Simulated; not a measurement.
Functionals compared on SiH3 on the 1x1 (100) surface of monoclinic HfO2 (cut with top plane 2 O), one in a 1x1 cell, started at the site 'top O', in the program (plane waves, PAW). The structure was relaxed with PBE; the other rows are single points on it, each with its references at the same level. Cutoff 420 eV (500 eV for r2SCAN). The points keep PBE's geometry, so the relaxation of a polaron and the settling of charge on one site are left out.

Host crystal: monoclinic HfO2, with a band gap (PBE, scalar-relativistic without spin-orbit coupling).

Slab: 28 atoms, 9.3 Å thick at the start under the adsorbate (thin: gaps and levels are the slab's own); k 4x4x1, smearing 0.01 eV, dipole-corrected; 12 atoms held, the rest relaxed; no symmetry held; spin-polarised, no spin-orbit, no U, no dispersion correction. The starting moment vanished. With an odd number of electrons and no moment, the covered slab is a metal in all three functionals, so its highest filled level lies in a partly filled band. At the end it is bonded to O. In PBE it is, or lies within 0.03 eV of, the lowest of the starts that converged. These notes are the PBE run's. RPBE: The program's check for a lower electronic state was not made. r2SCAN: The program's check for a lower electronic state was not made. Adsorption energies are against SiH4(g) − ½ H2(g). A negative adsorption energy means that the adsorbate is more stable on the surface than in its reference.

```json
[
 {"functional": "PBE", "adsorption energy (eV)": "0.37", "highest filled level below the top vacuum level (eV)": "2.88", "magnetic moment of the cell (μB)": "0.00", "rough cost of the single point": "–"},
 {"functional": "RPBE", "adsorption energy (eV)": "0.66", "highest filled level below the top vacuum level (eV)": "2.64", "magnetic moment of the cell (μB)": "0.00", "rough cost of the single point": "very roughly 6 core-minutes"},
 {"functional": "r2SCAN", "adsorption energy (eV)": "…", "highest filled level below the top vacuum level (eV)": "…", "magnetic moment of the cell (μB)": "0.00", "rough cost of the single point": "around 14 core-minutes (rough)"}
]
```

Q: Fill in the missing entries.

A: 
- r2SCAN, adsorption energy (eV): 0.32
- r2SCAN, highest filled level below the top vacuum level (eV): 2.79

The program is a quantum-chemistry and plane-wave code.
